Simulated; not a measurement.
We look at the surface energy of the Ag(111) slab, the mean of its two faces. Reaction: 7 Ag (fcc) → cell A.

Cell A: a slab of Ag (fcc, Fm-3m) cut along (111), 7 atoms, hexagonal cell of 2.93 Å (7.4 Å²), symmetry P-3m1, 14.3 Å thick under 16 Å of vacuum, in-plane vectors held at the crystal's; planes from bottom to top: Ag × 7; all atoms within 0.5 Å of the crystal's sites, so no reconstruction; spin state with PBE: run without spin, k-point mesh 18×18×1.
```yaml
crystal:
  lattice:
    - [2.93298, 0.00000, 0.00000]
    - [1.46649, 2.54003, 0.00000]
    - [0.00000, 0.00000, 30.36859]
  atoms:
    - { symbol: Ag, position: [0.00000, 0.00000, 0.26458] }
    - { symbol: Ag, position: [0.33333, 0.33333, 0.34303] }
    - { symbol: Ag, position: [0.66667, 0.66667, 0.42133] }
    - { symbol: Ag, position: [0.00000, 0.00000, 0.50000] }
    - { symbol: Ag, position: [0.33333, 0.33333, 0.57867] }
    - { symbol: Ag, position: [0.66667, 0.66667, 0.65697] }
    - { symbol: Ag, position: [0.00000, 0.00000, 0.73542] }
```

Reference: Ag (fcc, Fm-3m), 1 atom in the cell, a perfect crystal on lattice vectors that match the other cells', k-point mesh 18×18×19 on the run's own vectors.

Computed with an electronic-structure code (plane waves, PAW), the program's default PAW set, cutoff 420 eV, 500 eV for r2SCAN. The structures are at rest with PBE, within the held lattices; other levels are single points on them. Neutral cells; Fermi-Dirac smearing of at most 0.10 eV in the solids, energies taken to zero width. The lattices are those relaxed with PBE, so at other levels the solids can be strained, which adds to the spread. A dispersion term (D3(BJ), or D4 for r2SCAN) was computed beside these levels and is taken off wherever the name lacks it. Nuclei at rest; no vibrational terms. Cells are local rest points, mostly with their start's symmetry. Values are for these cell sizes.

**Question.** Estimate the value that r2SCAN returns for this input.

**Answer.** 0.93 J/m², for 7 Ag (fcc) → cell A.

**Question.** List the value at PBE+D3(BJ) and r2SCAN+D4 and say how far these two and r2SCAN part.

**Answer.** 
```tsv
Level	value (J/m²)	less r2SCAN
PBE+D3(BJ)	1.32	0.39
r2SCAN+D4	1.13	0.20
```

These three levels span 0.39 J/m², from r2SCAN (0.93) to PBE+D3(BJ) (1.32).

The program is a code for electronic structure.
